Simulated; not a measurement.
Starting structure for the (11-21) surface of beta Ge3N4 in its 1x1 cell (cut with top plane 2 Ge, bottom plane 2 Ge), outermost plane spacing 0.19 Å in the ideal cut.

```yaml
crystal:
  lattice:
    - [8.70551, 0.00000, 0.00000]
    - [-2.68178, 8.28214, 0.00000]
    - [0.00000, 0.00000, 28.00000]
  atoms:
    - { symbol: Ge, position: [0.74463, 0.57370, 0.28886] }
    - { symbol: Ge, position: [0.13661, 0.73036, 0.29567] }
    - { symbol: N, position: [0.28710, 0.62043, 0.30135] }
    - { symbol: Ge, position: [0.34574, 0.11043, 0.30817] }
    - { symbol: N, position: [0.23206, 0.25956, 0.31314] }
    - { symbol: N, position: [0.59703, 0.90000, 0.31389] }
    - { symbol: N, position: [0.93974, 0.60927, 0.32118] }
    - { symbol: N, position: [0.87532, 0.20580, 0.32568] }
    - { symbol: N, position: [0.21804, 0.91506, 0.33296] }
    - { symbol: N, position: [0.58300, 0.55551, 0.33372] }
    - { symbol: Ge, position: [0.46933, 0.70464, 0.33868] }
    - { symbol: N, position: [0.52797, 0.19463, 0.34550] }
    - { symbol: Ge, position: [0.67846, 0.08471, 0.35118] }
    - { symbol: Ge, position: [0.07044, 0.24137, 0.35800] }
    - { symbol: Ge, position: [0.55970, 0.38877, 0.37714] }
    - { symbol: Ge, position: [0.95167, 0.54543, 0.38396] }
    - { symbol: N, position: [0.10217, 0.43550, 0.38964] }
    - { symbol: Ge, position: [0.16081, 0.92549, 0.39646] }
    - { symbol: N, position: [0.04713, 0.07463, 0.40142] }
    - { symbol: N, position: [0.41210, 0.71507, 0.40218] }
    - { symbol: N, position: [0.75481, 0.42434, 0.40946] }
    - { symbol: N, position: [0.69039, 0.02086, 0.41396] }
    - { symbol: N, position: [0.03311, 0.73013, 0.42125] }
    - { symbol: N, position: [0.39807, 0.37057, 0.42200] }
    - { symbol: Ge, position: [0.28439, 0.51971, 0.42697] }
    - { symbol: N, position: [0.34303, 0.00970, 0.43378] }
    - { symbol: Ge, position: [0.49353, 0.89978, 0.43947] }
    - { symbol: Ge, position: [0.88550, 0.05644, 0.44628] }
    - { symbol: Ge, position: [0.37477, 0.20383, 0.46543] }
    - { symbol: Ge, position: [0.76674, 0.36049, 0.47224] }
    - { symbol: N, position: [0.91724, 0.25057, 0.47793] }
    - { symbol: Ge, position: [0.97588, 0.74056, 0.48474] }
    - { symbol: N, position: [0.86220, 0.88970, 0.48971] }
    - { symbol: N, position: [0.22716, 0.53014, 0.49047] }
    - { symbol: N, position: [0.56988, 0.23941, 0.49775] }
    - { symbol: N, position: [0.50546, 0.83593, 0.50225] }
    - { symbol: N, position: [0.84817, 0.54520, 0.50953] }
    - { symbol: N, position: [0.21314, 0.18564, 0.51029] }
    - { symbol: Ge, position: [0.09946, 0.33478, 0.51526] }
    - { symbol: N, position: [0.15810, 0.82477, 0.52207] }
    - { symbol: Ge, position: [0.30860, 0.71484, 0.52776] }
    - { symbol: Ge, position: [0.70057, 0.87150, 0.53457] }
    - { symbol: Ge, position: [0.18983, 0.01890, 0.55372] }
    - { symbol: Ge, position: [0.58181, 0.17556, 0.56053] }
    - { symbol: N, position: [0.73230, 0.06564, 0.56622] }
    - { symbol: Ge, position: [0.79094, 0.55563, 0.57303] }
    - { symbol: N, position: [0.67727, 0.70476, 0.57800] }
    - { symbol: N, position: [0.04223, 0.34521, 0.57875] }
    - { symbol: N, position: [0.38495, 0.05447, 0.58604] }
    - { symbol: N, position: [0.32053, 0.65100, 0.59054] }
    - { symbol: N, position: [0.66324, 0.36027, 0.59782] }
    - { symbol: N, position: [0.02821, 0.00071, 0.59858] }
    - { symbol: Ge, position: [0.91453, 0.14984, 0.60354] }
    - { symbol: N, position: [0.97317, 0.63984, 0.61036] }
    - { symbol: Ge, position: [0.12366, 0.52991, 0.61604] }
    - { symbol: Ge, position: [0.51564, 0.68657, 0.62286] }
    - { symbol: Ge, position: [0.00490, 0.83397, 0.64200] }
    - { symbol: Ge, position: [0.39688, 0.99063, 0.64882] }
    - { symbol: N, position: [0.54737, 0.88070, 0.65450] }
    - { symbol: Ge, position: [0.60601, 0.37070, 0.66132] }
    - { symbol: N, position: [0.49233, 0.51983, 0.66628] }
    - { symbol: N, position: [0.85730, 0.16027, 0.66704] }
    - { symbol: N, position: [0.20001, 0.86954, 0.67432] }
    - { symbol: N, position: [0.13559, 0.46607, 0.67882] }
    - { symbol: N, position: [0.47831, 0.17533, 0.68611] }
    - { symbol: N, position: [0.84327, 0.81578, 0.68686] }
    - { symbol: Ge, position: [0.72960, 0.96491, 0.69183] }
    - { symbol: N, position: [0.78824, 0.45490, 0.69864] }
    - { symbol: Ge, position: [0.93873, 0.34498, 0.70433] }
    - { symbol: Ge, position: [0.33071, 0.50164, 0.71114] }
```

Calculation: PBE (plane waves to 420 eV, PAW).

Model: 70-atom slab, Ge30N40, 11.8 Å thick at the start, 3x3x1 mesh, Fermi-Dirac 0.025 eV, dipole correction, all atoms relaxed; start symmetry kept, larger cells not searched; no spin, no spin-orbit, no U.

Task: Which atoms move most when this structure relaxes, how far, and what energy is gained?

Result: the energy falls by 5.54 eV; 2 Ge–Ge, 2 Ge–N bonds formed; N ended outermost. Moves over a fifth of the largest (Å, atoms counted from 1):

```
atom     Δx     Δy     Δz
----  -----  -----  -----
Ge1   -0.09   1.17   1.04
Ge70   0.09  -1.17  -1.04
N6     0.71  -0.29   0.13
N65   -0.71   0.29  -0.13
Ge2    0.24  -0.09   0.40
N3     0.15   0.24  -0.39
N68   -0.15  -0.24   0.39
Ge69  -0.24   0.09  -0.40
N5     0.28   0.18   0.26
N66   -0.28  -0.18  -0.26
Ge13   0.36  -0.03  -0.11
Ge58  -0.36   0.03   0.11
Ge4   -0.03   0.06   0.35
Ge67   0.03  -0.06  -0.35
N12    0.25  -0.12  -0.17
N59   -0.25   0.12   0.17
```

Path of the relaxation:

```csv
step,E − E_final (eV),largest force component (eV/Å)
1,5.544,1.965
4,2.035,0.338
6,1.860,0.257
9,1.796,0.014
11,1.782,0.170
14,0.699,0.787
16,0.077,0.789
19,0.000,0.018
```
